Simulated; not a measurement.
# Response to strain in Sn

The parent structure is Sn in the diamond structure (space group Fd-3m, No. 227; relaxed with 0.1 eV smearing).

```yaml
crystal:
  lattice:
    - [0.00000, 3.32790, 3.32790]
    - [3.32790, 0.00000, 3.32790]
    - [3.32790, 3.32790, 0.00000]
  atoms:
    - { symbol: Sn, position: [0.50000, 0.50000, 0.50000] }
    - { symbol: Sn, position: [0.75000, 0.75000, 0.75000] }
```

Cartesian axes are those of the cell as printed.

Strains are applied to the cell and any free atomic positions relax; under biaxial strain the out-of-plane vector relaxes too.

The values are results of PBE, no spin-orbit coupling, earlier PAW set, not measurements.

Notes on the quantities. pressure: mean of the normal stresses, compression positive.

| variant | pressure | volume per atom | space group |
|---|---|---|---|
| base | 0.0 GPa | 36.86 Å³ | Fd-3m (No. 227) |
| biaxial strain +1.17 %, plane normal [001], relaxed out of plane | -0.4 GPa | 37.31 Å³ | I4_1/amd (No. 141) |
| biaxial strain +0.92 %, plane normal [110], relaxed out of plane | -0.4 GPa | 37.33 Å³ | Imma (No. 74) |
| biaxial strain +0.98 %, plane normal [111], relaxed out of plane | -0.5 GPa | 37.39 Å³ | R-3m (No. 166) |
| biaxial strain +1.39 %, plane normal [111], relaxed out of plane | -0.7 GPa | 37.61 Å³ | R-3m (No. 166) |
| isotropic strain −1.86 % | 2.3 GPa | 34.84 Å³ | Fd-3m (No. 227) |
| isotropic strain −0.31 % | 0.3 GPa | 36.51 Å³ | Fd-3m (No. 227) |
| isotropic strain +1.72 % | -1.6 GPa | 38.79 Å³ | Fd-3m (No. 227) |
| uniaxial strain ε_xx = −2.10 % | 0.8 GPa | 36.08 Å³ | I4_1/amd (No. 141) |
| uniaxial strain ε_xx = +2.64 % | -0.9 GPa | 37.83 Å³ | I4_1/amd (No. 141) |

A biaxial case was relaxed in a doubled cell and then solved in the primitive one. Whether these cells are dynamically stable was not tested.
